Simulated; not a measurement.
Adsorption energy and surface dipole of O on the 1x1 (0001) surface of hcp Co, ferromagnetic, one in a 1x1 cell, started at the site 'hollow Co-Co-Co', worked from the runs' numbers; total energies count from the potentials' own zero.

These are PBE (plane waves to 420 eV, PAW) values and carry that method's errors.

Slab: 4 Co layers of one atom each (5 atoms with the O), 6.0 Å thick at the start under the adsorbate (thin: gaps and levels are the slab's own); k 14x14x1, smearing 0.1 eV, dipole-corrected; 2 atoms held, the rest relaxed; held to the start's symmetry, so lower structures may exist; spin-polarised, no spin-orbit, no U, no dispersion correction. At the end the O is bonded to 3 Co, and the top Co layer has nearly lost its moment (0.18 μB, against about 1.7 μB in the layers below). In PBE it is, or lies within 0.03 eV of, the lowest of the starts that converged.

```tsv
quantity	value
slab with the adsorbate	-21069.741 eV
clean slab, same cell and mesh	-20503.174 eV
reference, ½ O2(g)	-564.968 eV
area of the cell	5.38 Å²
change of the step from the bottom to the top vacuum level	1.814 eV
```

Question: What is the adsorption energy against this reference?

Answer: E(slab + adsorbate) − E(slab) − E(reference) = -1.60 eV, so in this state the adsorbate is more stable than in the reference, at a coverage of 18.58 a nm².

Question: What dipole does adsorption add to the slab along the outward normal (Helmholtz relation, ε₀ = 0.005526 e/(V·Å))?

Answer: p = −ε₀·A·ΔV = -0.054 e·Å = -0.26 D; its negative end points to the vacuum, which raises the vacuum level.
